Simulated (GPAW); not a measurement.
How far to go with the plane-wave cutoff: HfO2 (I4mm, 3 atoms in the cell)

```
CELL_PARAMETERS angstrom
      0.00000     2.53238     2.53238
      2.53238     0.00000     2.53238
      2.53238     2.53238     0.00000
ATOMIC_POSITIONS crystal
  Hf 0.00987 0.00987 0.99013
  O  0.25000 0.25000 0.25000
  O  0.75000 0.75000 0.75000
```

Level of theory: PBE, GPAW PAW datasets PBE (gpaw-data 1.0.1) (plane waves; GPAW).

Base settings: mode = pw; ecut = 950 eV; xc = PBE; kpts = 3 3 3; mesh shift (steps) = 0 0 0; occupations.name = fermi-dirac; occupations.width = 0.02 eV; nbands = -4; convergence.bands = -2; symmetry.symmorphic = false.

The second cell is the first with its lattice scaled by 0.98.

The mesh stays at the base's, so the ladder's end is converged at best in this setting alone.

Only quantities that move along the ladder and can be compared are tabulated; the gap is left out on so coarse a mesh.

The count of work is k-points × plane waves × bands × iterations; it is no time. 

The starting cell has typed, rounded lattice constants, without a prior relaxation at this level. Its lattice was rescaled by up to half a per cent. One atom was moved a little off its site on purpose.

```tsv
ecut	free energy less the last step's (meV/atom)	energy of the compressed cell less the first (meV/atom)	pressure (GPa)	largest difference of a force vector from the last step's (eV/Å)	count of work / last
330 eV	3206.87	75.57	-130.61	0.008	0.038
380 eV	1705.53	18.75	-80.87	0.005	0.042
430 eV	770.79	118.54	-41.65	0.010	0.082
475 eV	420.66	32.72	-23.90	0.006	0.079
520 eV	213.66	51.79	-11.71	0.000	0.064
570 eV	97.46	50.82	-3.74	0.001	0.091
665 eV	16.89	56.45	3.09	0.001	0.10
760 eV	2.70	56.38	4.79	0.001	0.12
855 eV	0.79	56.30	5.18	0.000	0.15
950 eV	0.69	56.27	5.21	0.000	0.22
1045 eV	0.56	56.27	5.21	0.000	0.24
1140 eV	0.36	56.27	5.19	0.000	0.30
1280 eV	0.14	56.27	5.18	0.000	0.37
1425 eV	0.03	56.27	5.19	0.001	0.36
1660 eV	0.00	56.27	5.19	0.001	0.57
1900 eV	0.00	56.26	5.17	0.003	0.51
2280 eV	0.00	56.26	5.23	0.000	1.0
```

Coarsest ecut that holds the energy of the compressed cell less the first within 2 meV/atom of the last step, with all finer ones: 665 eV, at 0.10 of the last step's count of work; the step before is off by 5.4 meV/atom.

Coarsest ecut that holds the pressure within 1 GPa of the last step, with all finer ones: 760 eV, at 0.12 of the last step's count of work; the step before is off by 2.1 GPa.

Coarsest ecut that holds the forces within 0.005 eV/Å: not settled: the last two steps still differ by 0.003 eV/Å, over half the tolerance, so the ladder does not show it.

The energy difference between the two cells stays within 1 meV/atom of the last step's from 665 eV on, the total only from 855 eV on: much of the error is common to both cells and cancels.

At the lowest cutoff the pressure lies 136 GPa under the last step's, the usual sign of Pulay stress in an incomplete plane-wave basis.
